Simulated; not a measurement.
Start of a relaxation of (Ga,In)As alloy cell GaIn3As4 (zinc blende start), prepared with a machine-learned potential:

```
CELL_PARAMETERS angstrom
      0.00000     6.08510     6.08510
      6.08513    -0.00028     6.08538
      6.08513     6.08538    -0.00028
ATOMIC_POSITIONS crystal
  In 0.99960 0.00509 0.99570
  Ga 0.99805 0.00195 0.50195
  In 0.00295 0.49705 0.99705
  In 0.99960 0.49570 0.50509
  In 0.49960 0.00509 0.99570
  Ga 0.49805 0.00195 0.50195
  In 0.50295 0.49705 0.99705
  In 0.49960 0.49570 0.50509
  As 0.11877 0.11785 0.14460
  As 0.13761 0.11239 0.61239
  As 0.12464 0.62536 0.12536
  As 0.11877 0.64460 0.61785
  As 0.61877 0.11785 0.14460
  As 0.63761 0.11239 0.61239
  As 0.62464 0.62536 0.12536
  As 0.61877 0.64460 0.61785
```

Method: PBE (plane waves to 420 eV, PAW). Scalar-relativistic, without spin–orbit coupling. Its k-point mesh 4×4×4, Fermi–Dirac width 0.01 eV.

Held fixed: nothing of the cell; free forces relaxed under 0.03 eV/Å.

Task: What does it relax into, and how much energy is released?

Result: The energy falls by 0.066 eV, and the end has space group Amm2, which the start had and the run cannot lower.

```
CELL_PARAMETERS angstrom
      0.00000     6.07096     6.07096
      6.08975    -0.00328     6.07424
      6.08975     6.07424    -0.00328
ATOMIC_POSITIONS crystal
  In 0.99983 0.00063 0.99971
  Ga 0.99998 0.00002 0.50002
  In 0.00093 0.49907 0.99907
  In 0.99983 0.49971 0.50063
  In 0.49983 0.00063 0.99971
  Ga 0.49998 0.00002 0.50002
  In 0.50093 0.49907 0.99907
  In 0.49983 0.49971 0.50063
  As 0.11995 0.11980 0.14030
  As 0.13427 0.11573 0.61573
  As 0.12525 0.62475 0.12475
  As 0.11995 0.64030 0.61980
  As 0.61995 0.11980 0.14030
  As 0.63427 0.11573 0.61573
  As 0.62525 0.62475 0.12475
  As 0.61995 0.64030 0.61980
```
